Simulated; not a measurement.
## Pt, response to strain

Take Pt in the fcc (Cu type) structure (space group Fm-3m, No. 225; a = 3.972 Å; relaxed with 0.1 eV smearing) as the base. Axes: x, y, z lie along the cube axes.

Strains are applied to the cell and any free atomic positions relax; under biaxial strain the out-of-plane vector relaxes too.

Method: PBE, PAW, cutoff 420 eV, no spin-orbit coupling, earlier PAW set.

Notes on the quantities. energy relative to the base: free energy F.

```csv
"biaxial strain, plane normal [001], relaxed out of plane (%)",energy relative to the base (meV/atom)
-2.51,15.9
-2.05,?
-1.74,7.3
-1.46,5.0
0,0.0
```

### Question
Fit ΔE = Aε² + Bε³ (ε in %) to the rows shown and predict the withheld row.

### Answer
Least squares on the printed values gives A = 2.13 and B = -0.16 meV/atom (largest residual 0.0 meV/atom); this predicts 10.3 meV/atom, and the run gives 10.3 meV/atom, in agreement.

Stability against distortions was not tested. All final runs are without spin polarisation.
